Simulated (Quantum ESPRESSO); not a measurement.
Input and output of a self-consistent single point for AlH3 (Cmcm, 24 atoms in the cell) (Quantum ESPRESSO).

Method: LDA (PZ), GBRV 1.5 ultrasoft (LDA) pseudopotentials (plane waves; Quantum ESPRESSO 7.5).

```xyz
24
Lattice="3.2340 5.5165 0.0000 -3.2340 5.5165 0.0000 0.0000 0.0000 6.5396" Properties=species:S:1:pos:R:3 pbc="T T T"
Al    -1.6170    -2.7582     0.0000
Al    -1.6170    -2.7582    -3.2698
Al    -1.6170     2.7582     0.0000
Al    -1.6170     2.7582    -3.2698
Al    -3.2340     0.0000     0.0000
Al    -3.2340     0.0000    -3.2698
H     -2.0001     1.1292    -0.3293
H     -4.4678    -1.1292    -6.2103
H     -4.4678    -1.1292    -3.5991
H     -2.0001     1.1292    -2.9405
H     -2.0001    -1.1292    -6.2103
H     -4.4678     1.1292    -0.3293
H     -4.4678     1.1292    -2.9405
H     -2.0001    -1.1292    -3.5991
H     -3.2340    -3.1513    -0.3679
H     -3.2340     3.1513    -6.1717
H     -3.2340     3.1513    -3.6377
H     -3.2340    -3.1513    -2.9019
H     -3.2340    -0.4839    -1.6349
H     -3.2340     0.4839    -4.9047
H     -1.8946     3.1583    -1.6349
H     -4.5733    -3.1583    -4.9047
H     -1.8946    -3.1583    -4.9047
H     -4.5733     3.1583    -1.6349
```

Reference input (self-consistent single point, DFT, LDA (PZ), plane waves, GBRV 1.5 ultrasoft (LDA) pseudopotentials): ecutwfc = 40 Ry; ecutrho = 200 Ry; occupations = smearing; smearing = fermi-dirac; degauss = 0.00147 Ry; potentials = {Al: al_lda_v1.uspp.F.UPF, H: h_lda_v1.4.uspp.F.UPF}; K_POINTS = automatic 3 3 3 0 0 0; conv_thr = 1e-11 Ry. This run's input differs from it in these lines:

```diff
@@ -14,4 +14,4 @@
    ntyp = 2
-   ecutwfc = 40
-   ecutrho = 200
+   ecutwfc = 20
+   ecutrho = 100
    occupations = 'smearing'
```

The program printed (abridged):

```
     Self-consistent Calculation

     iteration #  1     ecut=    20.00 Ry     beta= 0.70

     total energy              =     -60.46724775 Ry
     estimated scf accuracy    <       1.02148201 Ry

     iteration #  2     ecut=    20.00 Ry     beta= 0.70

     negative rho (up, down):  5.724E-06 0.000E+00

     total energy              =     -60.52283651 Ry
     estimated scf accuracy    <       0.01902946 Ry

     iteration #  3     ecut=    20.00 Ry     beta= 0.70
     c_bands:  1 eigenvalues not converged

     negative rho (up, down):  1.195E-04 0.000E+00

     total energy              =     -60.52829824 Ry
     estimated scf accuracy    <       0.00048618 Ry

   [... 4 blocks of this kind left out ...]

     iteration #  8     ecut=    20.00 Ry     beta= 0.70

     negative rho (up, down):  1.609E-04 0.000E+00

     total energy              =     -60.52840880 Ry
     estimated scf accuracy    <          3.4E-10 Ry

     iteration #  9     ecut=    20.00 Ry     beta= 0.70

     negative rho (up, down):  1.609E-04 0.000E+00
     End of self-consistent calculation

     the Fermi energy is     2.2712 ev

!    total energy              =     -60.52840880 Ry
     estimated scf accuracy    <          3.0E-12 Ry
     smearing contrib. (-TS)   =       0.00000000 Ry
     internal energy E=F+TS    =     -60.52840880 Ry

     convergence has been achieved in   9 iterations

     negative rho (up, down):  1.609E-04 0.000E+00

     Forces acting on atoms (cartesian axes, Ry/au):

     atom    1 type  1   force =     0.00000000    0.00000000   -0.00000000
     atom    2 type  1   force =    -0.00000000   -0.00000000   -0.00000000
     atom    3 type  1   force =     0.00000000   -0.00000000    0.00000000
     atom    4 type  1   force =     0.00000000   -0.00000000    0.00000000
     atom    5 type  1   force =     0.00000000    0.00000000    0.00000000
   [... lines left out ...]
     Total force =     0.015192     Total SCF correction =     0.000001
   [... lines left out ...]

     negative rho (up, down):  1.609E-04 0.000E+00
          total   stress  (Ry/bohr**3)                   (kbar)     P=       -5.87
  -0.00003704   0.00000000   0.00000000           -5.45        0.00        0.00
   0.00000000  -0.00003379   0.00000000            0.00       -4.97        0.00
   0.00000000   0.00000000  -0.00004883            0.00        0.00       -7.18

   JOB DONE.
```

The run converged in 9 iterations. Against the reference run the free energy goes up by 10.8 meV/atom, the pressure goes from 0.12 to -0.59 GPa, the largest force stays at 0.105 eV/Å and the gap on the mesh hardly changes (2.606 to 2.605 eV).

The starting cell comes from a database of computed structures (which also holds hypothetical and non-ambient phases and stackings), without a prior relaxation at this level. At the lowered cutoff the pressure carries the error of an incomplete plane-wave basis.
